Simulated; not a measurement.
```xyz
24
Lattice="3.7518 3.7512 0.0004 -3.8040 3.8045 -0.1532 0.2193 -0.2200 10.9062" Properties=species:S:1:pos:R:3 pbc="T T T"
Ce     1.8291     1.9585     2.8363
Hf     2.2792     1.4189     8.2046
Hf    -2.1313     2.0785     2.6838
Ce    -1.5920     1.6280     8.0521
Ce     0.0917     0.0658     0.0176
Hf    -0.0617    -0.4829     5.6640
Ce     0.0472     3.8620    -0.0354
Hf    -0.2819     3.4891     5.2242
O     -1.8291     3.6907     1.4466
O     -1.9253     3.6186     6.7824
O      1.9712     4.0344     1.7881
O      2.3947     3.2753     7.3265
O     -2.1974     3.7726     4.2057
O     -1.5811     3.5409     9.4846
O      1.8471     3.3774     4.6846
O      2.1725     3.9712     9.9123
O      0.4214     1.9715     0.9763
O     -0.1732     1.6461     6.2039
O     -0.0618     5.7736     1.2509
O      0.1694     5.1572     6.5297
O     -0.2749     2.1937     3.5621
O      0.4838     1.7696     9.1005
O      0.0154     5.4294     3.9530
O      0.0874     5.5253     9.2889
```

All values below come from PBE (plane waves to 420 eV, PAW). Scalar-relativistic, without spin–orbit coupling; the runs are not spin-polarised; PBE gaps are too small against experiment; cerium has no Hubbard term. Its k-point mesh 5×5×2, Fermi–Dirac width 0.01 eV.

Q: Give the composition and order of this alloy cell, and its volume, bond lengths and gap.

A: A 24-atom cell of (Hf,Ce)O2 started in the tetragonal zirconia type structure, site fractions Hf 0.500, Ce 0.500, short-range order 0.00 among the nearest mixed sites of the first mixed sublattice (0 is random, a negative value favours unlike neighbours), space group P2_1 at the end, its cell sheared slightly away from the right angles of a tetragonal cell.
The volume per atom is 12.96 Å³ and the Ce–O bonds (within 1.22 times the sum of covalent radii) comes out as 2.375 Å on average, from 2.159 to 2.656 (32). The Hf–O bonds (within 1.22 times the sum of covalent radii) is 2.160 Å on average, from 2.037 to 2.339 (26). The PBE gap over the mesh and listed points off it is 1.89 eV.
